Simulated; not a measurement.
# InSb: response to strain

Take InSb in the zinc blende structure (space group F-43m, No. 216) as the base.

```
CELL_PARAMETERS angstrom
      0.00000     3.27807     3.27807
      3.27807     0.00000     3.27807
      3.27807     3.27807     0.00000
ATOMIC_POSITIONS crystal
  In 0.00000 0.00000 0.00000
  Sb 0.25000 0.25000 0.25000
```

Cartesian axes are those of the cell as printed.

Strains are applied to the cell and any free atomic positions relax.

The values are results of r2SCAN (plane waves to 500 eV, PAW, no spin-orbit coupling), not measurements.

Candidates:
(a) uniaxial strain ε_zz = +2.50 %
(b) uniaxial strain ε_zz = +3.00 %
(c) uniaxial strain ε_zz = +2.00 %
(d) uniaxial strain ε_zz = +0.50 %

Notes on the quantities. energy relative to the base: free energy F.

**Question.** Order them by energy relative to the base, highest first.

**Answer.** (b) uniaxial strain ε_zz = +3.00 % (+6.1 meV/atom), (a) uniaxial strain ε_zz = +2.50 % (+4.3 meV/atom), (c) uniaxial strain ε_zz = +2.00 % (+2.7 meV/atom), (d) uniaxial strain ε_zz = +0.50 % (+0.2 meV/atom)

No phonon test of stability was made. The final runs are not spin-polarised.

The program is a quantum-chemistry and plane-wave code.
